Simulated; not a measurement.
A computed series for EuO: pressure series

Take EuO in the rock salt structure (space group Fm-3m, No. 225; ferromagnetic) as the base.

```xyz
2
Lattice="0.0000 2.5308 2.5308 2.5308 0.0000 2.5308 2.5308 2.5308 0.0000" Properties=species:S:1:pos:R:3 pbc="T T T"
O      0.0000     0.0000     0.0000
Eu     2.5308     2.5308     2.5308
```

Cell and atoms are relaxed at each pressure.

The values are results of PBE, scalar-relativistic without spin-orbit coupling, not measurements.

Notes on the quantities. enthalpy: H = E + PV relative to the base's energy.

| change | enthalpy | density |
|---|---|---|
| base | – | 8.60 g/cm³ |
| pressure −2 GPa | -0.20 eV/atom | 8.42 g/cm³ |
| pressure −1 GPa | -0.10 eV/atom | 8.51 g/cm³ |
| pressure 0.3 GPa | +0.03 eV/atom | 8.63 g/cm³ |
| pressure 0.7 GPa | +0.07 eV/atom | 8.66 g/cm³ |
| pressure 1.5 GPa | +0.15 eV/atom | 8.73 g/cm³ |
| pressure 3 GPa | +0.30 eV/atom | 8.86 g/cm³ |
| pressure 5 GPa | +0.49 eV/atom | 9.01 g/cm³ |
| pressure 7.5 GPa | +0.73 eV/atom | 9.20 g/cm³ |
| pressure 10 GPa | +0.97 eV/atom | 9.37 g/cm³ |

The magnetic state is the one reached from the starting moments; the real material's order can differ, and small cells can't hold many antiferromagnetic ones. The state of the 4f shell was not checked for lower solutions. Load acts through the strain it causes; cell and atoms are relaxed under it. Whether these cells are dynamically stable was not tested. Competing high-pressure phases were not computed. No Hubbard U is applied, and correlation can decide whether such a compound is a metal.
